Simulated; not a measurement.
Step by step: formation energy of the neutral O_N + V_Al in AlN (wurtzite, P6₃mc)

This concerns the formation energy of the neutral O_N + V_Al in AlN (wurtzite, P6₃mc). Reaction: 96 AlN (wurtzite) + 1/2 O2 (gas) → cell A + Al (fcc) + 1/2 N2 (gas).

A: a supercell of 192 sites of AlN (wurtzite, P6₃mc) with one empty Al site amid 3 N and the O; O on a N site (3 Al at 1.83–1.85 Å); the closest two of these centres are 2.2 Å apart; spin state with PBE: parallel moments, net moment 2.0 μB a cell.

Method: PAW, neutral cells at 0 K with nuclei at rest, on structures from PBE. The program runs with its default PAW set. Other levels take these structures. The lattices are those relaxed with PBE, so at other levels the solids can be strained, which adds to the spread. Larger cells are relaxed from a start prepared with the learned potential CHGNet, on a coarser mesh till forces fall under 0.03 eV/Å, which some starts already meet. A dispersion term (D3(BJ), or D4 for r2SCAN) was computed beside these levels and is taken off wherever the name lacks it. Space groups of crystals are read within 0.01 Å. Spin states are those reached from the starting moments, not proven ground states. Mesh and cell size may move defect energies by 0.1 eV or more. The value holds for the elements as reservoirs. Al metal and N2 gas can't both be in equilibrium with AlN, so this is a reference value, not one for real growth conditions; other chemical potentials shift it.

Total energies of the cells in eV, at zero smearing width. They compare only within one column; the weights balance every element.

```csv
cell,atoms,weight,PBE,PBE+D3(BJ)
A: AlN:O_N + V_Al,191,+1,-88367.57301,-88417.33134
Al (fcc),1,+1,-537.50370,-537.84002
AlN (wurtzite),192,−1,-88728.29760,-88778.85531
N2 (gas),2,+1/2,-768.02626,-768.03814
O2 (gas),2,−1/2,-1129.93688,-1129.94420
```

PBE: (-88367.57301) + (-537.50370) − (-88728.29760) + 1/2 × (-768.02626) − 1/2 × (-1129.93688) = 4.176 eV.

PBE+D3(BJ): (-88417.33134) + (-537.84002) − (-88778.85531) + 1/2 × (-768.03814) − 1/2 × (-1129.94420) = 4.637 eV.
